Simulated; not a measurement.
AlN, response to strain

Start from AlN in the zinc blende structure (space group F-43m, No. 216; a = 4.403 Å). Axes: x, y, z lie along the cube axes.

Strains are applied to the cell and any free atomic positions relax; under biaxial strain the out-of-plane vector relaxes too; under stress the whole cell relaxes.

Levels (PAW): PBE (420 eV, no SOC); PBEsol (420 eV, without spin-orbit coupling).

The base cell above is that of PBE; each level relaxes its own structures.

Notes on the quantities. energy relative to the base: free energy F.

| case | energy relative to the base, PBE | energy relative to the base, PBEsol |
|---|---|---|
| biaxial strain +1.21 %, plane normal [001], relaxed out of plane | +2.6 meV/atom | +2.5 meV/atom |
| biaxial strain +2.21 %, plane normal [001], relaxed out of plane | +8.3 meV/atom | +8.0 meV/atom |
| biaxial strain +2.35 %, plane normal [111], relaxed out of plane | +17 meV/atom | +17 meV/atom |
| isotropic strain −1.26 % | +9.5 meV/atom | +9.7 meV/atom |
| isotropic strain −1.17 % | +8.2 meV/atom | +8.4 meV/atom |
| isotropic strain −1.12 % | +7.5 meV/atom | +7.6 meV/atom |
| uniaxial strain ε_yy = −1.47 % | +2.0 meV/atom | +2.0 meV/atom |
| uniaxial strain ε_yy = +1.31 % | +1.6 meV/atom | +1.6 meV/atom |
| tensor shear ε_yz = +3.77 % | +34 meV/atom | +33 meV/atom |
| uniaxial stress, 8 GPa compression along z | +17 meV/atom | +18 meV/atom |
| tensor shear ε_xy = −2.45 % | +14 meV/atom | +14 meV/atom |
| strain tensor (xx, yy, zz, yz, xz, xy) = (+1.62, +1.75, −0.43, −0.65, −0.56, −0.38) % | +8.6 meV/atom | +8.7 meV/atom |

The two levels differ by at most about 1.0 meV/atom. Near ties aside, they put the cases in the same order.

Stability under load was not tested beyond the relaxation. This is not the structure that AlN has at room temperature and ambient pressure.
